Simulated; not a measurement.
# PBE against r2SCAN: Nb, Nb → Zr

Base system: Nb in the bcc (W type) structure (space group Im-3m, No. 229; a = 3.3096 Å).

(Cell as relaxed with PBE.)

Levels (PAW): PBE (420 eV, spin-orbit coupling left out); r2SCAN (500 eV, without spin-orbit coupling).

Each level relaxes its own structure.

```csv
base,PBE,r2SCAN
volume per atom,18.13 Å³,18.01 Å³
lattice parameter a,331.0 pm,330.3 pm
band gap,zero,zero
```

It is then changed as follows: full substitution Nb → Zr, then cell and atoms are relaxed.

```tsv
quantity	PBE	r2SCAN
lattice parameter a	357.3 pm	(withheld)
band gap	zero	(withheld)
```

### Question
Predict the r2SCAN column.

### Answer

- lattice parameter a, r2SCAN: 358.0 pm
- band gap, r2SCAN: zero

PBE's lattice parameter a lies 0.7 pm below r2SCAN's (0.2 %); the two agree on the band gap. Neither level is exact; r2SCAN is the comparison here, not a measurement.

Stability against distortions was not tested. All final runs are without spin polarisation. This is not the structure that Zr has at room temperature and ambient pressure.
